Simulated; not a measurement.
## A computed series for TaN: response to strain

The reference is TaN in the rock salt structure (space group Fm-3m, No. 225).

```yaml
crystal:
  lattice:
    - [0.00000, 2.20852, 2.20852]
    - [2.20852, 0.00000, 2.20852]
    - [2.20852, 2.20852, 0.00000]
  atoms:
    - { symbol: N, position: [0.00000, 0.00000, 0.00000] }
    - { symbol: Ta, position: [0.50000, 0.50000, 0.50000] }
```

Cartesian axes are those of the cell as printed.

Strains are applied to the cell and any free atomic positions relax; under biaxial strain the out-of-plane vector relaxes too; under stress the whole cell relaxes.

The values are results of PBE, scalar-relativistic without spin-orbit coupling, not measurements.

Notes on the quantities. pressure: mean of the normal stresses, compression positive; energy relative to the base: free energy F.

```csv
variant,pressure,energy relative to the base,shortest interatomic distance
base,0.0 GPa,0 meV/atom,4.173 bohr
"biaxial strain −0.66 %, plane normal [001], relaxed out of plane",3.6 GPa,+2.4 meV/atom,4.146 bohr
"biaxial strain +0.89 %, plane normal [110], relaxed out of plane",-2.7 GPa,+2.5 meV/atom,4.173 bohr
"biaxial strain +1.21 %, plane normal [110], relaxed out of plane",-3.5 GPa,+4.6 meV/atom,4.173 bohr
isotropic strain −1.62 %,[?],[?],4.106 bohr
isotropic strain +3.78 %,-28.6 GPa,+125 meV/atom,4.331 bohr
uniaxial strain ε_xx = −2.36 %,8.8 GPa,+15 meV/atom,4.075 bohr
uniaxial strain ε_xx = +2.20 %,-6.5 GPa,+10 meV/atom,4.173 bohr
"uniaxial stress, 1 GPa tension along z",–,+0.1 meV/atom,4.172 bohr
"uniaxial stress, 8 GPa tension along x",–,+3.6 meV/atom,4.165 bohr
```

Some entries are withheld; estimate them.


- isotropic strain −1.62 %, pressure: 18.0 GPa
- isotropic strain −1.62 %, energy relative to the base: +28 meV/atom

A biaxial case was relaxed in a doubled cell and then solved in the primitive one. Without a gap, meshes like the base's 18×18×18 leave anisotropic stresses uncertain by several tenths of a GPa, and small strain energies with them. Stability under load was not tested beyond the relaxation. The final runs are not spin-polarised. This is not the structure that TaN has at room temperature and ambient pressure.
